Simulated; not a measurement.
The parent structure is Bi (space group Imma, No. 74, to within 0.01 Å; reached by relaxing a C2/m cell from a computed database, its experimental status unchecked, with 0.1 eV smearing).

```
CELL_PARAMETERS angstrom
      3.53707    -3.13097    -0.03009
      3.53707     3.13097    -0.03009
     -1.52926     0.00000     2.93803
ATOMIC_POSITIONS crystal
  Bi 0.25003 0.25003 0.37671
  Bi 0.74997 0.74997 0.62329
```

Cartesian axes are those of the cell as printed.

One thing is altered: uniaxial strain ε_xx = +5.51 %, all other strain components held at zero; the atoms relax in the strained cell.

Levels (PAW): PBEsol (420 eV, spin-orbit coupling left out); PBEsol+SOC (420 eV, noncollinear with spin-orbit coupling).

The geometry is relaxed with PBEsol.

```
Item               Result
---------------  --------
PBEsol pressure  -2.6 GPa
```

### Question
How does going to PBEsol+SOC change the pressure?

### Answer
The pressure increases by 1.3 GPa to -1.3 GPa.

Single points use the geometry relaxed with PBEsol. Differences between runs with and without spin-orbit coupling are approximate. Whether these cells are dynamically stable was not tested. This is not the structure that Bi has at room temperature and ambient pressure.
